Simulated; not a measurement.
monolayer 1H MoSe2 under biaxial strain, in the program (plane waves at 420 eV, PAW): atoms relaxed with PBE at each strain, HSE06 single points on those structures. Levels are read on the runs' k-meshes and count down from the vacuum level; no spin-orbit coupling.

```
CELL_PARAMETERS angstrom
      3.31991     0.00000     0.00000
     -1.65995     2.87512     0.00000
      0.00000     0.00000    22.50000
ATOMIC_POSITIONS crystal
  Mo 0.33333 0.66667 0.50000
  Se 0.66667 0.33333 0.57417
  Se 0.66667 0.33333 0.42583
```

```json
[
 {"strain (%)": "-4", "energy cost, PBE (eV a cell)": "0.139", "thickness (Å)": "3.44", "valence edge, PBE (eV)": "?", "conduction edge, PBE (eV)": "3.74", "valence edge, HSE06 (eV)": "5.56", "conduction edge, HSE06 (eV)": "3.62"},
 {"strain (%)": "-2", "energy cost, PBE (eV a cell)": "0.033", "thickness (Å)": "3.38", "valence edge, PBE (eV)": "5.23", "conduction edge, PBE (eV)": "?", "valence edge, HSE06 (eV)": "5.63", "conduction edge, HSE06 (eV)": "3.58"},
 {"strain (%)": "+0", "energy cost, PBE (eV a cell)": "0.000", "thickness (Å)": "3.34", "valence edge, PBE (eV)": "5.32", "conduction edge, PBE (eV)": "3.87", "valence edge, HSE06 (eV)": "5.72", "conduction edge, HSE06 (eV)": "3.83"},
 {"strain (%)": "+2", "energy cost, PBE (eV a cell)": "0.031", "thickness (Å)": "3.29", "valence edge, PBE (eV)": "5.42", "conduction edge, PBE (eV)": "?", "valence edge, HSE06 (eV)": "5.82", "conduction edge, HSE06 (eV)": "?"},
 {"strain (%)": "+4", "energy cost, PBE (eV a cell)": "0.119", "thickness (Å)": "3.25", "valence edge, PBE (eV)": "5.35", "conduction edge, PBE (eV)": "4.42", "valence edge, HSE06 (eV)": "?", "conduction edge, HSE06 (eV)": "?"},
 {"strain (%)": "+6", "energy cost, PBE (eV a cell)": "0.257", "thickness (Å)": "3.21", "valence edge, PBE (eV)": "5.27", "conduction edge, PBE (eV)": "4.66", "valence edge, HSE06 (eV)": "5.74", "conduction edge, HSE06 (eV)": "4.75"}
]
```

Task: Fill in the missing entries.

Result: 
- -4, valence edge, PBE (eV): 5.14
- -2, conduction edge, PBE (eV): 3.71
- +2, conduction edge, PBE (eV): 4.16
- +2, conduction edge, HSE06 (eV): 4.16
- +4, valence edge, HSE06 (eV): 5.81
- +4, conduction edge, HSE06 (eV): 4.47

The program is a code for electronic structure.
